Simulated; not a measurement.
## A computed series for CaS: response to strain

The reference is CaS in the rock salt structure (space group Fm-3m, No. 225; a = 5.6332 Å).

Strains are applied to the cell and any free atomic positions relax.

Computed with PBEsol (PAW; 420 eV plane waves; spin-orbit coupling left out).

Notes on the quantities. energy relative to the base: free energy F.

| change | volume per atom | electron mass | smallest direct gap | energy relative to the base |
|---|---|---|---|---|
| base | 22.34 Å³ | 1.4 mₑ along k, 0.29 mₑ across (at X) | 3.00 eV | 0 meV/atom |
| isotropic strain −3.00 % | 20.39 Å³ | 1.4 mₑ along k, 0.26 mₑ across (at X) | 2.80 eV | +38 meV/atom |
| isotropic strain −2.50 % | 20.71 Å³ | 1.4 mₑ along k, 0.27 mₑ across (at X) | 2.84 eV | +26 meV/atom |
| isotropic strain −1.50 % | 21.35 Å³ | 1.4 mₑ along k, 0.28 mₑ across (at X) | 2.91 eV | +9.1 meV/atom |
| isotropic strain −0.50 % | 22.01 Å³ | 1.4 mₑ along k, 0.29 mₑ across (at X) | 2.97 eV | +1.0 meV/atom |
| isotropic strain +0.50 % | 22.68 Å³ | 1.4 mₑ along k, 0.30 mₑ across (at X) | 3.03 eV | +1.0 meV/atom |
| isotropic strain +1.00 % | 23.02 Å³ | 1.4 mₑ along k, 0.30 mₑ across (at X) | 3.06 eV | +3.8 meV/atom |
| isotropic strain +2.00 % | 23.71 Å³ | 1.4 mₑ along k, 0.31 mₑ across (at X) | 3.10 eV | +15 meV/atom |
| isotropic strain +2.50 % | 24.06 Å³ | 1.4 mₑ along k, 0.32 mₑ across (at X) | 3.12 eV | +22 meV/atom |
| isotropic strain +3.00 % | 24.42 Å³ | 1.4 mₑ along k, 0.32 mₑ across (at X) | 3.14 eV | +32 meV/atom |

Effective masses come from finite differences of ±0.01 Å⁻¹. Along k means along the line from Γ to the band edge. Stability against distortions was not tested.
